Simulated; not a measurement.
Worked example: self-consistent single point of Ti3Al (P6_3/mmc, 8 atoms in the cell) in the unnamed code.

Computed with PBEsol, PAW files made with PBE (plane waves; the unnamed code).

```
Ti3Al
1.0
    5.66608     0.00000     0.00000
   -2.83304     4.90697     0.00000
    0.00000     0.00000     4.56480
Ti Al
6 2
Direct
  0.82990   0.65980   0.25000
  0.17010   0.34020   0.75000
  0.17010   0.82990   0.75000
  0.82990   0.17010   0.25000
  0.34020   0.17010   0.25000
  0.65980   0.82990   0.75000
  0.33333   0.66667   0.25000
  0.66667   0.33333   0.75000
```

Reference input (self-consistent single point, DFT, PBE, plane waves, PAW files): basis.ecutwfc = 420 eV; kpoints.mp_grid.grid = 5 5 5; hamiltonian.xc = pbe; hamiltonian.pseudopotentials = {kind: paw} (an earlier, softer set of the program's PAW files); scf.occupations.method = fermi_dirac; scf.occupations.width = 0.1 eV. This run's input differs from it in these lines:

Unnamed-code input:
```diff
@@ -19,3 +19,3 @@
 hamiltonian:
-  xc: pbe
+  xc: pbesol
   pseudopotentials: { paw: { folder: ./paw }, kind: paw }
```

Output (repeated stretches shortened):

```
SCF iter   1: F=—  HF=-15896.243763 eV  |F-HF|=—  |Δ(HF+E_count)|=         —  Δρ=5.59e-2  dr2=3.98e0  ethr=3.10e-3  ⟨swp⟩=6.7  Hψ=2522  notcnv=0
all-band conjugate gradients solve this SCF's bands
preconditioner: auto → Kerker (q_TF=auto, 2.516 Å⁻¹)
SCF iter   2: F=—  HF=-15895.157542 eV  |F-HF|=—  |Δ(HF+E_count)|=    1.09e0  Δρ=2.45e-2  dr2=8.01e-1  ethr=3.10e-3  ⟨swp⟩=2.9  Hψ=1248  notcnv=0
   [... lines left out ...]
SCF iter   5: F=—  HF=-15894.860574 eV  |F-HF|=—  |Δ(HF+E_count)|=   1.19e-3  Δρ=1.91e-4  dr2=2.89e-5  ethr=3.77e-6  ⟨swp⟩=2.0  Hψ=919  notcnv=0
SCF iter   6: F=—  HF=-15894.860566 eV  |F-HF|=—  |Δ(HF+E_count)|=   7.78e-6  Δρ=5.37e-5  dr2=2.36e-6  ethr=3.71e-8  ⟨swp⟩=2.0  Hψ=981  notcnv=0
SCF iter   7: F=—  HF=-15894.860566 eV  |F-HF|=—  |Δ(HF+E_count)|=   8.11e-7  Δρ=1.17e-5  dr2=1.33e-7  ethr=3.03e-9  ⟨swp⟩=2.9  Hψ=1470  notcnv=0
SCF iter   8: F=-15894.860566 eV  HF=-15894.860566 eV  |F-HF|=2.18e-9  |Δ(HF+E_count)|=   3.29e-8  Δρ=1.86e-6  dr2=3.62e-9  ethr=1.28e-10  ⟨swp⟩=6.7  Hψ=2411  notcnv=0
SCF 1 converged in 8 iterations: F = -15894.860566 eV  dr2 = 3.62e-9
Free energy (F): -15894.860566 eV
Internal energy: -15894.649148 eV  (E = F + TS)
E sigma→0 (E₀):  -15894.754857 eV
Entropy (-TS):   -0.211417 eV (-26.427 meV/atom)
Fermi energy:    12.729384 eV
--- Forces (eV/Å), atoms counted from 1 ---
  atom   1  Ti     0.00000000     0.05916506     0.00000000
  atom   2  Ti    -0.00000000    -0.05916506     0.00000000
  atom   3  Ti    -0.05123844     0.02958253     0.00000000
  atom   4  Ti     0.05123844    -0.02958253     0.00000000
  atom   5  Ti    -0.05123845    -0.02958253     0.00000000
  atom   6  Ti     0.05123845     0.02958253     0.00000000
  atom   7  Al     0.00000000    -0.00000000     0.00000000
  atom   8  Al    -0.00000000     0.00000000     0.00000000
--- Stress (GPa, compression-positive) ---
        1.907882       0.000000       0.000000
        0.000000       1.907882       0.000000
        0.000000       0.000000       3.004394
  P = ⅓ Tr σ = 2.2734 GPa (22.734 kbar)
  The stress holds the Pulay correction. Without it, at fixed plane waves, as pw.x and ABINIT print it: P = 2.2419 GPa
```

The run converged in 8 iterations. Against the reference run the pressure goes from 6.55 to 2.27 GPa and the largest force goes from 0.045 to 0.059 eV/Å.

The starting cell comes from a database of computed structures (which also holds hypothetical and non-ambient phases and stackings), without a prior relaxation at this level. Its lattice was rescaled by a random factor within 2.5 % of one. Spin polarisation is off. The unnamed code's pressure includes its estimate of the finite-basis (Pulay) stress.
